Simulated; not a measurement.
We consider C (R-3m, No. 166, 4 atoms in the cell; start mp-569304; another form than the element's usual one), described by r²SCAN+rVV10 (plane waves, PAW).

Numerical settings: plane-wave cutoff 560 eV, 16×16×16 k mesh, Fermi–Dirac smearing 0.01 eV, scalar-relativistic PAW data made under PBE.

Cell (relaxed at this level):

```cif
data_C4
_chemical_formula_sum 'C4'
_space_group_name_H-M_alt 'P 1'
_space_group_IT_number 1
_cell_length_a 7.04253
_cell_length_b 7.04253
_cell_length_c 7.04253
_cell_angle_alpha 20.075
_cell_angle_beta 20.075
_cell_angle_gamma 20.075
loop_
_space_group_symop_operation_xyz
  'x, y, z'
loop_
_atom_site_label
_atom_site_type_symbol
_atom_site_fract_x
_atom_site_fract_y
_atom_site_fract_z
_atom_site_occupancy
C1 C 0.91911 0.91911 0.91911 1
C2 C 0.08089 0.08089 0.08089 1
C3 C 0.25243 0.25243 0.25243 1
C4 C 0.74757 0.74757 0.74757 1
```

**Question.** What does this level give for the direct gap at Γ?

**Answer.** 
- direct gap at Γ: 7.23 eV

This is not the band gap: the cell is a stack of flat, graphite-like layers, whose highest filled and lowest empty bands come together near K, far from Γ.

Note: the relaxation could not lower the start's symmetry, so the cell can be a saddle point above a distorted one.

Computed values are for the static lattice.

It cost around 17 core-minutes (rough) of CPU time.

A start named mp-… is a Materials Project structure, which need not be a measured phase.
